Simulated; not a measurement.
Start of a relaxation of zinc blende BeSe, (110) cell, strained to GaP (held in plane at the lattice of GaP):

```yaml
crystal:
  lattice:
    - [3.89389, 0.00000, 0.00000]
    - [0.00000, 5.50491, 0.00000]
    - [0.00000, 0.00000, 3.49743]
  atoms:
    - { symbol: Be, position: [0.00000, 0.00000, 0.00000] }
    - { symbol: Se, position: [0.50000, 0.25000, 0.00000] }
    - { symbol: Be, position: [0.50000, 0.50000, 0.50000] }
    - { symbol: Se, position: [0.00000, 0.75000, 0.50000] }
```

Calculation: PBE (plane waves to 420 eV, PAW). Scalar-relativistic, without spin–orbit coupling. Its k-point mesh 8×6×9, Fermi–Dirac width 0.01 eV.

Held fixed: cell quantities a, b, angles; free forces relaxed under 0.01 eV/Å.

Problem. What does it relax into, and how much energy is released?

Solution. The energy falls by 0.026 eV, and the end has space group Imm2, which the start had and the run cannot lower.

```yaml
crystal:
  lattice:
    - [3.89389, 0.00000, 0.00000]
    - [0.00000, 5.50491, 0.00000]
    - [0.00000, 0.00000, 3.58143]
  atoms:
    - { symbol: Be, position: [0.00000, 0.00175, 0.00000] }
    - { symbol: Se, position: [0.50000, 0.24825, 0.00000] }
    - { symbol: Be, position: [0.50000, 0.50175, 0.50000] }
    - { symbol: Se, position: [0.00000, 0.74825, 0.50000] }
```
